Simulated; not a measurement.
A structure of Pb-slab on MoTe2 (a run towards one local minimum of the spacing) (MoTe2 trigonal-prismatic (1H); facing atoms over hollows or bridges; layers strained to one cell) off equilibrium:

```
CELL_PARAMETERS angstrom
      3.50361     0.00000     0.00000
     -1.75181     3.03422     0.00000
      0.00000     0.00000    33.11100
ATOMIC_POSITIONS crystal
  Te 0.66667 0.33333 0.27181
  Mo 0.33333 0.66667 0.32648
  Te 0.66667 0.33333 0.38114
  Pb 0.33333 0.66667 0.46873
  Pb 0.00000 0.00000 0.55521
  Pb 0.66667 0.33333 0.64170
  Pb 0.33333 0.66667 0.72819
```

Method: PBE (plane waves to 420 eV, PAW). Scalar-relativistic, without spin–orbit coupling; the runs are not spin-polarised. Its k-point mesh 15×15×1, Fermi–Dirac width 0.05 eV. A dipole correction is on.

Question: What forces act on the atoms (eV/Å, in the order given)?

Answer: 
```csv
atom,Fx,Fy,Fz
Te1,0.000,0.000,-0.237
Mo2,0.000,0.000,-0.240
Te3,0.000,0.000,-0.095
Pb4,0.000,0.000,0.511
Pb5,0.000,0.000,-0.154
Pb6,0.000,0.000,0.197
Pb7,0.000,0.000,0.018
```
